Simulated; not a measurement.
The reference is TaN in the rock salt structure (space group Fm-3m, No. 225; a = 4.396 Å).

The other end (x = 1) is VN in the rock salt structure (space group Fm-3m, No. 225; weakly magnetic (sensitive to the mesh)): 8.63 Å³/atom, gap zero.

Level of theory: r2SCAN, PAW, 500 eV (no spin-orbit coupling).

V replaces a fraction x of Ta; each row is one arrangement (x, atoms in the cell, starting space group or random), fully relaxed.

One change was made to it. Results:

| quantity | base | after |
|---|---|---|
| mean first-shell distances | – | Ta–N 2.185 Å (end compound 2.198 Å), V–N 2.162 Å (end compound 2.051 Å) |
| mixing energy (to 0.01 eV only: unlike meshes or grids) | – | -0.06 eV/atom |
| largest site moment | 0.00 μB | 1.67 μB |
| deviation of the volume from the linear (Vegard-type) interpolation | – | +2.3 % |

Name the change that was made.
A. x(V) = 0.333, 6 atoms, P-3m1
B. x(V) = 0.25, 8 atoms, P4/mmm
C. x(V) = 0.5, 8 atoms, P4/nmm
D. x(V) = 0.333, 6 atoms, I4/mmm
E. x(V) = 0.25, 8 atoms, C2/m

B, x(V) = 0.25, 8 atoms, P4/mmm. For comparison, the mean first-shell distances in the other runs: x(V) = 0.25, 8 atoms, C2/m gives Ta–N 2.198 Å (end compound 2.198 Å), V–N 2.154 Å (end compound 2.051 Å); x(V) = 0.5, 8 atoms, P4/nmm gives Ta–N 2.175 Å (end compound 2.198 Å), V–N 2.143 Å (end compound 2.051 Å); x(V) = 0.333, 6 atoms, I4/mmm gives Ta–N 2.176 Å (end compound 2.198 Å), V–N 2.175 Å (end compound 2.051 Å); x(V) = 0.333, 6 atoms, P-3m1 gives Ta–N 2.180 Å (end compound 2.198 Å), V–N 2.164 Å (end compound 2.051 Å).

The magnetic state is the one reached from the starting moments; the real material's order can differ, and small cells can't hold many antiferromagnetic ones. Each cell is one ordered arrangement of few atoms, which overstates ordering effects compared with a random alloy. Whether these cells are dynamically stable was not tested. Seeded moments were not kept for Ta → V. Spin-polarised in the final run: Ta3VN4, VN, TaVN2 and Ta2VN3; the other runs are not. This is not the structure that TaN has at room temperature and ambient pressure.
